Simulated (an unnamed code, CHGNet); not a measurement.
WCl₆ (R-3, No. 148): equilibrium lattice constant a by level of theory

No measured value is used here.

```json
[
 {"level (code)": "CHGNet-r²SCAN (CHGNet)", "value (Å)": "…"},
 {"level (code)": "LDA (unnamed code)", "value (Å)": "5.865"},
 {"level (code)": "PBEsol (unnamed code)", "value (Å)": "6.246"},
 {"level (code)": "r²SCAN-D4 (unnamed code)", "value (Å)": "6.126"},
 {"level (code)": "r²SCAN+rVV10 (unnamed code)", "value (Å)": "6.056"}
]
```

Q: Fill in the missing entries.

A: 
- CHGNet-r²SCAN (CHGNet), value (Å): 6.302

Density-functional levels without +SOC have no spin–orbit coupling. The unnamed code's density-functional and Hartree–Fock values are scalar-relativistic unless marked +SOC, with PAW data made under PBE.

Machine-learned potentials (CHGNet-r²SCAN) are trained on DFT data, which may include these solids.

The unnamed code is a quantum-chemistry and plane-wave program.
